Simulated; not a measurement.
# A self-consistent single point of HfSiO₄ (I4_1/amd, 12 atoms in the cell) with the unnamed code

Method: HSE06, PAW files made with PBE (plane waves; the unnamed code).

The input file:

Unnamed-code input:
```yaml
crystal:
  lattice:
    - [-3.212804, 3.212804, 2.924091]
    - [3.212804, -3.212804, 2.924091]
    - [3.212804, 3.212804, -2.924091]
  atoms:
    - { symbol: Hf, position: [0.000000, 0.000000, 0.000000] }
    - { symbol: Hf, position: [0.750000, 0.250000, 0.500000] }
    - { symbol: Si, position: [0.250000, 0.750000, 0.500000] }
    - { symbol: Si, position: [0.500000, 0.500000, 0.000000] }
    - { symbol: O, position: [0.134090, 0.319200, 0.814890] }
    - { symbol: O, position: [0.069200, 0.754310, 0.685110] }
    - { symbol: O, position: [0.504310, 0.319200, 0.185110] }
    - { symbol: O, position: [0.069200, 0.384090, 0.314890] }
    - { symbol: O, position: [0.615910, 0.930800, 0.685110] }
    - { symbol: O, position: [0.680800, 0.865910, 0.185110] }
    - { symbol: O, position: [0.245690, 0.930800, 0.314890] }
    - { symbol: O, position: [0.680800, 0.495690, 0.814890] }
basis:
  ecutwfc: 420.0
kpoints:
  mp_grid: { grid: [3, 3, 3], shift: [0.5, 0.5, 0.5] }
hamiltonian:
  xc: hse06
  pseudopotentials: { paw: { folder: ./paw }, kind: paw }
scf:
  occupations: { method: gaussian, width: 0.05 }
output:
  forces: true
  eigenvalues: true
  stress: true
```

Output (repeated stretches shortened):

```
WARN output.stress: scf.convergence.dr2_threshold = 1e-7 eV (the SCF's general default) is looser than the 1.2e-9 eV advised for a printed stress (1e-10 eV for …
WARN output.stress: scf.exx.energy_threshold = 1e-6 eV is looser than the 1.2e-7 eV advised for a stress under a hybrid functional (1e-8 eV for each atom of …
WARN dft: RAYON_NUM_THREADS=1 ignored (pool sized by the plan → 1); use --threads N
Pseudopotentials: kind: paw
Pseudopotential: Hf, paw, valence charge 26
Pseudopotential: Si, paw, valence charge 4
Pseudopotential: O, paw, valence charge 6
Crystal: 12 atoms, lattice volume = 120.731 Å³
Basis set: ecut = 420 eV, 2369 PW (Γ), exchange–correlation on 80×80×80 points (8 copies of the dense FFT grid, shifted against one another)
Bands: 66, of which v1, the nominal top of the filled ones, is band 54 counted from 1 (53 counted from 0)
Symmetry: 16 space group operations
Space group: I41/amd (ITA 141), of the structure as read, at distance tolerance 4.9e-5 Å
k-points: 6 of 27
PAW frozen core: Hf, regenerated for the run's functional, and the local potential with it
PAW frozen core: Si, regenerated for the run's functional, and the local potential with it
PAW frozen core: O, regenerated for the run's functional, and the local potential with it
Initial density: superposition of atomic densities (chi_scale 0.1, normalization cell, long waves kept (reshape's long-wave potential 0.03 eV rms))
Initial wavefunctions: pseudopotential atomic-orbital guess
Eigensolver: davidson
Functional: x = pbe(κ = 0.804, μ = 0.2195149727645171), c = pbe(β = 0.06672455060314922), warm-up for x = pbe(κ = 0.804, μ = 0.2195149727645171) + 0.25 (exact − pbe) at short range (hse, ω = 0.20786987370883472 Å⁻¹), c = pbe(β = [...]
   [... inner SCF lines left out ...]
SCF 1 stopped early in 6 iterations: F = -37272.568093 eV  dr2 = 2.52e-4
Functional: x = pbe(κ = 0.804, μ = 0.2195149727645171) + 0.25 (exact − pbe) at short range (hse, ω = 0.20786987370883472 Å⁻¹), c = pbe(β = 0.06672455060314922); HSE06 as pw.x's `hse` composes it (authors' and Libxc's form: `xc: wpbeh`)
Exchange kernel: α = 0.2500, screened, ω = 0.2079 Å⁻¹, Wigner–Seitz truncation, v(0) = 1031.6802 eV·Å³, q-mesh 3×3×3, nearest image of the exchange supercell L = 16.21 Å, pair-density grid 24×24×24, without the augmentation charges, whose exchange [...]
SCF 2 stopped early in 7 iterations: F = -37274.000534 eV  dr2 = 2.83e-6
hybrid outer 1: dexx = +4.554e-2 eV, tail = 1.95e-3 eV
Exchange kernel: α = 0.2500, screened, ω = 0.2079 Å⁻¹, Wigner–Seitz truncation, v(0) = 1031.6802 eV·Å³, q-mesh 3×3×3, nearest image of the exchange supercell L = 16.21 Å, pair-density grid 24×24×24, without the augmentation charges, whose exchange [...]
SCF 3 converged in 5 iterations: F = -37273.999315 eV  dr2 = 7.68e-10
hybrid outer 2: dexx = +3.429e-6 eV, tail = 2.18e-7 eV, Δε = 5.94e-3 eV (about 2.16e-4 eV left of the loop's levels), ΔF = 2.70e-3 eV/Å (tail 1.10e-3)
Exchange kernel: α = 0.2500, screened, ω = 0.2079 Å⁻¹, Wigner–Seitz truncation, v(0) = 1031.6802 eV·Å³, q-mesh 3×3×3, nearest image of the exchange supercell L = 16.21 Å, pair-density grid 24×24×24, without the augmentation charges, whose exchange [...]
SCF 4 converged in 2 iterations: F = -37273.999314 eV  dr2 = 6.20e-10
hybrid outer 3: dexx = +2.495e-9 eV, tail = 1.74e-9 eV, Δε = 9.98e-5 eV (about 1.64e-5 eV left of the loop's levels), ΔF = 9.22e-5 eV/Å (tail 6.72e-5)
hybrid SCF converged: 3 outer / 14 inner (+6 warm-up), last move |dexx| = 2.49e-9 eV, tail = 1.74e-9 eV
Stability not checked (fock_operator)
Free energy (F): -37273.999314 eV
Frozen-core exchange: fock
Harris-Foulkes:  -37273.999314 eV  (|F-HF|=1.75e-10)
Internal energy: -37273.999314 eV  (E = F + TS)
E sigma→0 (E₀):  -37273.999314 eV
Fermi energy:    12.972075 eV
--- Per-component energies (eV) ---
  E_band       = -421.173354
  E_kinetic    = 2287.664742
  E_local      = -18064.615775  (includes V_loc(G=0)·N_el)
  E_nonlocal   = 558.663500
  E_hartree    = 8430.675635
  E_xc         = -979.684000
  E_vxc        = -1070.617232  (∫ρ·V_xc dr)
  E_exx        = -403.493385  (= α·E_x^exact, valence–valence)
  E_paw        = -17557.262349  (= ΣΔE_a)
  E_vpaw       = -186.640181  (= ΣTr[D̂ρ^β])
  E_aug_tail   = 0.006528  (compensation charges beyond the density's cutoff)
  E_ewald      = -11547.927164
  E_core_change = 1.972953  (= ΣΔE_core)
  E_smearing   = -0.000000  (= −TS)
  E_closure    = 0.000001  (closes the sum)
  Σ components = -37273.999314   (vs F -37273.999314, Δ=0.00e0)
--- Forces (eV/Å), atoms counted from 1 ---
  atom   1  Hf     0.00000000     0.00000000     0.00000000
  atom   2  Hf     0.00000000     0.00000000     0.00000000
  atom   3  Si     0.00000000     0.00000000     0.00000000
  atom   4  Si     0.00000000    -0.00000000     0.00000000
  atom   5  O      0.00000000    -0.24959875    -0.04935141
  atom   6  O      0.24959875    -0.00000000    -0.04935141
  atom   7  O      0.00000000     0.24959875    -0.04935141
  atom   8  O     -0.24959875     0.00000000    -0.04935141
  atom   9  O      0.00000000     0.24959875     0.04935141
  atom  10  O      0.24959875    -0.00000000     0.04935141
  atom  11  O     -0.00000000    -0.24959875     0.04935141
  atom  12  O     -0.24959875     0.00000000     0.04935141
  max |Σ_I F_I| component: 1.08e-19 eV/Å
--- Stress (GPa, compression-positive) ---
       19.464350       0.000000      -0.000000
        0.000000      19.464350      -0.000000
       -0.000000       0.000000      20.387385
  P = ⅓ Tr σ = 19.7720 GPa (197.720 kbar)
  The stress holds the Pulay correction. Without it, at fixed plane waves, as pw.x and ABINIT print it: P = 19.4228 GPa
--- Band table (eV; the first three rows and the last of 6) ---
  k-point 0: bands = ["-53.2826", "-53.2760", "-20.9518", "-20.8901", "-20.8419", "-20.7302", "-20.6761", "-20.6100", "-11.2267", "-10.7453", "-9.9972", "-9.8415", "-9.4154", "-9.3708", "-9.3627", "-9.2612", "-3.1334", "-3.1240", "-3.1172", [...]
  k-point 1: bands = ["-53.2859", "-53.2727", "-20.9457", "-20.9457", "-20.7890", "-20.7579", "-20.6253", "-20.6253", "-11.6522", "-10.8309", "-10.0728", "-9.8941", "-9.2315", "-9.2315", "-8.9986", "-8.9986", "-3.1216", "-3.1197", "-3.1197", [...]
  k-point 2: bands = ["-53.2826", "-53.2760", "-20.9551", "-20.9290", "-20.8304", "-20.7261", "-20.6404", "-20.6175", "-11.1726", "-10.9148", "-10.3876", "-9.6564", "-9.4108", "-9.3174", "-9.2000", "-9.0374", "-3.1318", "-3.1212", "-3.1159", [...]
  k-point 5: bands = ["-53.2793", "-53.2793", "-20.9654", "-20.9654", "-20.7699", "-20.7699", "-20.6090", "-20.6090", "-11.3485", "-11.3485", "-9.8803", "-9.8803", "-9.1426", "-9.1426", "-9.0925", "-9.0925", "-3.1244", "-3.1244", "-3.1130", [...]
```

The run converged, with 20 iterations in all over 4 SCF loops.

The starting cell comes from a database of computed structures (which also holds hypothetical and non-ambient phases and stackings), without a prior relaxation at this level. Its lattice was rescaled by a random factor within 2.5 % of one. Spin-orbit coupling is off. With a pressure of about 20 GPa the cell is away from its equilibrium volume at this level. The unnamed code's pressure includes its estimate of the finite-basis (Pulay) stress. The gap on this mesh is 7.80 eV. Another mesh or the band path of this cell gives a smaller one, so the gap is not converged in the mesh.

Cost on one core of a shared machine: roughly 40 s.
